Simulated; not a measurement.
A periodic model of amorphous Si₂₄O₄₉Li₂:

```
CELL_PARAMETERS angstrom
     10.48450     0.12833    -0.01523
      0.12833    10.05276     0.02759
     -0.01523     0.02759    10.68735
ATOMIC_POSITIONS crystal
  Si 0.75336 0.73010 0.42728
  Si 0.25151 0.26597 0.52996
  Si 0.71497 0.27312 0.37379
  Si 0.46177 0.64472 0.45036
  Si 0.90904 0.50401 0.32643
  Si 0.41124 0.04060 0.64324
  Si 0.05995 0.98985 0.89010
  Si 0.62049 0.48703 0.91478
  Si 0.15146 0.48193 0.70701
  Si 0.24857 0.62767 0.10263
  Si 0.12808 0.79852 0.00363
  Si 0.68516 0.00746 0.51148
  Si 0.08401 0.28233 0.91565
  Si 0.41620 0.57971 0.73889
  Si 0.53415 0.01224 0.92336
  Si 0.79939 0.27681 0.90664
  Si 0.25318 0.87041 0.46226
  Si 0.58547 0.25169 0.10233
  Si 0.78637 0.02913 0.77725
  Si 0.02023 0.67002 0.52692
  Si 0.48530 0.72421 0.95574
  Si 0.45709 0.36845 0.34069
  Si 0.11190 0.12222 0.34369
  Si 0.12778 0.38336 0.17493
  O  0.30507 0.93396 0.59369
  O  0.41672 0.59642 0.58869
  O  0.02057 0.92044 0.03274
  O  0.68388 0.97991 0.88107
  O  0.33838 0.18621 0.63428
  O  0.20667 0.78705 0.14150
  O  0.87022 0.72315 0.53195
  O  0.52903 0.47796 0.78952
  O  0.75636 0.96723 0.64205
  O  0.45455 0.02695 0.78985
  O  0.53278 0.02639 0.54544
  O  0.98496 0.06755 0.28228
  O  0.93334 0.97848 0.80716
  O  0.12231 0.78481 0.48781
  O  0.76342 0.43234 0.87674
  O  0.21141 0.98373 0.35444
  O  0.98286 0.44804 0.20024
  O  0.49053 0.87722 0.99832
  O  0.50686 0.13001 0.02482
  O  0.34167 0.29835 0.41319
  O  0.69383 0.22289 0.23020
  O  0.74684 0.14385 0.46125
  O  0.43824 0.53219 0.34435
  O  0.94166 0.26048 0.96742
  O  0.58653 0.34549 0.42577
  O  0.05945 0.60745 0.66352
  O  0.56772 0.39817 0.02775
  O  0.13259 0.63574 0.99035
  O  0.78763 0.19222 0.77618
  O  0.39058 0.63743 0.04662
  O  0.19705 0.40584 0.58230
  O  0.07575 0.37749 0.79428
  O  0.81190 0.63783 0.30936
  O  0.62294 0.64337 0.95953
  O  0.37020 0.77375 0.40932
  O  0.16850 0.86859 0.86987
  O  0.83202 0.37826 0.38260
  O  0.61497 0.67110 0.46458
  O  0.02232 0.55249 0.42046
  O  0.71900 0.88994 0.40812
  O  0.46745 0.29657 0.20658
  O  0.22490 0.50834 0.20037
  O  0.72375 0.20748 0.01807
  O  0.15627 0.24804 0.25263
  O  0.27757 0.52670 0.78194
  O  0.43414 0.72161 0.81048
  O  0.16109 0.34814 0.02912
  O  0.13390 0.12937 0.88442
  O  0.12690 0.18166 0.48592
  Li 0.07110 0.91296 0.22577
  Li 0.85298 0.13697 0.16795
```

Methods: PBE, scalar-relativistic without spin-orbit coupling; r2SCAN, scalar-relativistic without spin-orbit coupling; HSE06, scalar-relativistic without spin-orbit coupling. Neutral PBE cell, which sets geometry, pressure and energy: sampling: a 2×2×2 Γ-centred mesh; Fermi-Dirac width 0.02 eV; no spin polarisation. Exact exchange is cut at the faces of this 10 Å cell, which leaves hybrid gaps a finite-size error.

A CHGNet melt-quench gave the starting glass, which DFT then relaxed. O atoms were pushed apart under 1.9 Å during the dynamics, to hinder bonds among them. The hot cell started wider than the set density and was brought back towards it in steps. It is the lowest in DFT energy of 2 quenches. It is a model cell: composition and starting density were chosen by hand, and all elements were melted together. No dispersion term was used. Its density started from a set value of 2.20 and ended at 2.17 g/cm³. The quench (nominally 480 K/ps over its main leg) was far faster than any real one, so the model tends to hold more defects than a real film. A cell of this size samples the disorder only roughly. Volume and shape were free in the relaxation. Cycles of charging lowered its energy after that relaxation.

Give the pressure, the energy against reference phases and the spacing of the highest filled and lowest empty levels.


| Item | Value |
|---|---|
| Pressure on a 2×2×2 Γ-centred mesh | 0.5 kbar |
| Largest force and stress component on that mesh (the relaxation ran on the zone centre alone) | 0.03 eV/Å and 0.2 GPa |
| Energy relative to alpha cristobalite + Li2O (Fm-3m) (lowest mix at this level among the phases computed, not always the ambient ones) | 111 meV/atom |
| Level gap on a 2×2×2 Γ-centred mesh (PBE) | 4.51 eV |
| Level gap at the zone centre (PBE) | 4.50 eV |
| Level gap at the zone centre (r2SCAN) | 5.15 eV |
| Level gap at the zone centre (HSE06) | 6.28 eV |
| Distance between the nearest levels spread over more than a fifth of the atoms or a third of the atoms of their main element (six at least) (PBE, zone centre) | 5.00 eV |

At PBE and the zone centre, how localised are the states just below and above the Fermi level (participation number: the atoms over which a state spreads)?

The highest filled state is spread over 6.0 atoms' worth, largest on O67, with weights by element (charge in smoothed Voronoi cells) O 0.94, Si 0.05, Li 0.01. The lowest empty state is spread over 46.9 atoms' worth, largest on Si11, with weights by element (charge in smoothed Voronoi cells) O 0.68, Si 0.28, Li 0.04.

At PBE the levels at the filled edge of the gap are localised (band-tail or defect states), and the nearest spread-out levels lie 5.0 eV apart at the zone centre.

Bonds are counted up to Si-Si 2.60 Å, Si-O 1.94 Å, Si-Li 2.65 Å, O-O 1.58 Å, O-Li 2.33 Å, Li-Li 2.86 Å. Two cations that share two anions don't count as bonded, nor two that share one unless they lie closer than Si-Si 2.38 Å, Si-Li 2.58 Å, Li-Li 2.78 Å.

Added carriers, by PBE, scalar-relativistic without spin-orbit coupling on the zone centre alone. Charged cells keep the cell fixed and stand in a uniform background, with no image correction, at a width of 0.01 eV; where the count is odd the moment is locked at 1 μB, unless the neutral cell bore moments. Each starts from the undistorted neutral geometry alone. PBE's self-interaction favours spread-out carriers, so it can miss traps that a hybrid finds.

What happens at PBE when the cell takes an extra electron and the atoms relax?

Relaxation lowers the charged cell by 1.04 eV. The largest moves are Si11 0.81 Å, O27 0.71 Å, O30 0.67 Å, O60 0.57 Å. The level that holds the added charge spreads over 3.0 atoms' worth, most on Si11 (weight 0.55): a localised (trapped) carrier, which neighbours of that atom can share. Bonds broken: Si11-O27, O40-Li74, O67-Li75. Bonds formed: O27-Li75. Made neutral again at that geometry, the cell lies +2.86 eV from the neutral start (a closed shell was imposed there, with levels 0.11 eV apart, so this is an upper bound).

What happens at PBE when the cell takes a hole and the atoms relax?

Relaxation lowers the charged cell by 0.19 eV. The largest moves are Li75 0.30 Å, O43 0.17 Å, Li74 0.17 Å, O45 0.12 Å. The level that was emptied spreads over 3.8 atoms' worth, most on O67 (weight 0.42): a localised (trapped) carrier, which neighbours of that atom can share. Bonds broken: O67-Li75. Made neutral again at that geometry, the cell lies +0.62 eV from the neutral start.
